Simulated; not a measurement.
System: MgCl2 (R-3m, No. 166). Method: HSE06 (plane waves, PAW).

Settings: plane-wave cutoff 500 eV, 8×8×8 k mesh, gaussian smearing 0.02 eV, scalar-relativistic PAW data made under PBE.

Computed at the level's own relaxed cell.

**Question.** Predict the equilibrium volume per atom, lattice constant a, lattice parameter c and band gap.

**Answer.** 
equilibrium volume per atom: 25.74 Å³/atom
lattice constant a: 3.648 Å
lattice parameter c: 20.095 Å
band gap: 7.17 eV (on the SCF k mesh)

Measured, for comparison: band gap 7.5 eV (temperature not stated, not corrected to a static lattice; as tabulated in Aguado et al. (1999), arXiv:cond-mat/9901145).

Note: the relaxation could not lower the start's symmetry, so the cell can be a saddle point above a distorted one; the volume lies 18 % above that of the published cell; the cell has widely spaced layers and the level no dispersion term, so their spacing and the moduli can rest on weak binding.

Computed values are for the static lattice.

The program is a first-principles code.
